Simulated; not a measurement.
A stack in vacuum: 2 layers of TaS2, started at antiparallel, shifted by (2/3,1/3) (TaS2 trigonal-prismatic (1H); facing atoms over hollows or bridges).

Levels used, each named beside its values: PBE+D3(BJ) (plane waves to 420 eV, PAW); PBE (plane waves to 420 eV, PAW); r2SCAN (plane waves to 500 eV, PAW). Geometries and values that name no level are of the first. No spin–orbit coupling; the runs are not spin-polarised. Its k-point mesh 15×15×1, Fermi–Dirac width 0.05 eV. A dipole correction is on.

Question: Predict its spacing and binding.

Answer: 
* **gap between facing atomic planes**: 2.76 Å
* **step of the vacuum level across the stack (top less bottom)**: 0.00 eV
* **interaction energy of the frozen layers**: -34.2 meV/Å²
* **interaction energy without the D3 term at this geometry**: +6.2 meV/Å²
* **interaction energy at r2SCAN, without a dispersion term, at this geometry**: -1.3 meV/Å²
* **spacing and interaction energy when relaxed at plain PBE (a flat surface, so the spacing is loose)**: 3.9 Å and -0.9 meV/Å²
* **work functions of the lower and upper faces**: 5.96 and 5.96 eV
